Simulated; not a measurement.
Crystal: ZrSiO4 (I4_1/amd, 12 atoms a cell, 10.9 Å³ an atom); both levels run on this one cell.

Complex bands along the normal of (001) by the program (plane waves, PAW, no spin-orbit coupling). r2SCAN gives a gap of 5.24 eV and a slowest mid-gap decay of 0.439 1/Å.

Q: What does PBE give on the same cell, and what does that do to the current through 2 nm?

A: Gap 4.69 eV, κ = 0.419 1/Å. The mid-gap transmission through 2 nm changes by exp(2 × 20 × (0.439 − 0.419)) = a factor of 2.2 against r2SCAN.

The program is an electronic-structure code.
